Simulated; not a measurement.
**ZrSe2: energy against strain**

ZrSe2 (1T layered, P-3m1, 24.290 Å³/atom and stress up to 0.01 GPa in the relaxed cell, c along z) under a strain ε along a direction in the basal plane (axis x), the other axes held. PBE-D3(BJ) in a plane-wave DFT program (PAW, default set), 420 eV, 14×14×8 Γ-centred mesh, Fermi-Dirac smearing 0.05 eV; ions are relaxed, or left where forces stay under 0.02 eV/Å, within the symmetry of each cell.

Here s stands for strain and y for E less E0.

| strain (%) | E less E0 (meV/atom) |
|---|---|
| -3.00 | ? |
| -1.50 | 2.01 |
| -1.00 | 0.91 |
| -0.50 | 0.24 |
| 0.00 | 0.00 |
| 0.50 | 0.19 |
| 1.00 | 0.79 |
| 1.50 | 1.79 |

Using a parabola, estimate the missing y at s = -3.00 from the other rows, showing the fit.

Least squares gives y = 0.004 - 0.0679·s + 0.8433·s². Residuals (row less fit): 0.007, -0.005, -0.009, -0.004, 0.009, 0.011, -0.010; standard error 0.011 (degrees of freedom: 4). Twice the quadratic coefficient over the volume, 2 × 0.8433 meV × 10⁴ × 0.1602 / 24.290 Å³, is the elastic constant C11 = 111.2 ± 0.6 GPa (± standard error of the fit, which holds the terms cut off). At the withheld row, y = 0.004 - 0.0679 × (-3.0) + 0.8433 × (-3.0)² = 7.797 meV/atom. The calculation gives 8.02 meV/atom, 0.223 meV/atom above the prediction (2.8 % of the range of y in the table). The row lies outside the fitted rows, so this is an extrapolation. From the scatter of the fitted rows alone, a prediction at this place has a standard error of 0.041 meV/atom, so the miss is 5.4 times that.

A polynomial of degree 3 through the 12 other runs of the series gives 8.03 there, so most of the miss is curvature that the fit leaves out. This level leaves no gap over 0.05 eV at strain -3.00, -1.50, -1.00, -0.50, 0.00, 0.50, 1.00 %. Rows are the converged runs of the series near zero and its far end; series whose fitted rows scatter by over a few per cent of the range, as at a crossing or softening among them, aren't shown in this form, nor equations of state whose B0' disagrees with the runs' pressures. Most that stay on the fit to the last digits aren't either.
